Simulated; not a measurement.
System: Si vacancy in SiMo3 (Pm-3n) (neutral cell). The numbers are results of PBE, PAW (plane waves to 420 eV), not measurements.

Settings: 64 host sites, the relaxed PBE lattice, a 2×2×2 k-point mesh shifted by half a step, smearing 0.10 eV, spin-restricted, no image-charge correction. Static, classical nuclei. Forms of the defect that were not tried may lie lower.

Barriers: single points on a 3×3×3 k-point mesh shifted by half a step at the bands' geometries (they differ from the bands' own by up to 0.09 eV, and are uncertain by about as much).

The step: one Si atom jumps into the vacancy from a nearby Si site; the atom moves 4.24 Å along (-0.50, -0.50, 0.50) of the unit cell; the moving atom starts with neighbours 10 Mo at 2.74, 2 Mo at 2.75 Å and ends with 10 Mo at 2.74, 2 Mo at 2.75 Å.

Give the migration barrier of this step at the level PBE, PAW.

6.68 eV, the same both ways. At the saddle the moving atom has neighbours 3 Mo at 2.26 Å. The saddle point's order was not checked, and it lies on a symmetry element of the cell, where a band can be held.
